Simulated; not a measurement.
## What biaxial strain +0.50 %, plane normal [001], relaxed out of plane does to AgCl

Consider AgCl in the rock salt structure (space group Fm-3m, No. 225; a = 5.611 Å). Axes: x, y, z lie along the cube axes.

It is then changed as follows: biaxial strain +0.50 %, plane normal [001], relaxed out of plane (Cartesian); in-plane vectors clamped, the third vector and the atoms free.

Calculations: PBE (PAW, no SOC). k-mesh 10×10×10 (Γ-centred); smearing 0.05 eV (Fermi–Dirac).

```json
[
 {"quantity": "volume per atom", "base": "22.09 Å³", "changed": "22.15 Å³", "shift": "+0.067 Å³"},
 {"quantity": "space group", "base": "Fm-3m (No. 225)", "changed": "I4/mmm (No. 139)", "shift": "–"},
 {"quantity": "shortest interatomic distance", "base": "2.806 Å", "changed": "2.786 Å", "shift": "-0.0194 Å"},
 {"quantity": "energy relative to the base (free energy F)", "base": "0 meV/atom", "changed": "+0.1 meV/atom", "shift": "+0.1 meV/atom"},
 {"quantity": "band gap", "base": "0.92 eV", "changed": "0.89 eV", "shift": "-0.03 eV"},
 {"quantity": "gap character", "base": "–", "changed": "indirect, N → Γ", "shift": "–"},
 {"quantity": "smallest direct gap", "base": "2.88 eV", "changed": "2.87 eV", "shift": "-0.01 eV"},
 {"quantity": "electron mass", "base": "0.27 mₑ (at Γ)", "changed": "0.27 mₑ (at Γ)", "shift": "–"},
 {"quantity": "out-of-plane strain", "base": "–", "changed": "-0.69 %", "shift": "–"},
 {"quantity": "mean in-plane stress (compression positive)", "base": "–", "changed": "-0.2 GPa", "shift": "–"}
]
```

Masses are band curvatures over ±0.01 Å⁻¹ around the edge. No phonon test of stability was made. Labels are those of the standard path for the cell's own space group.
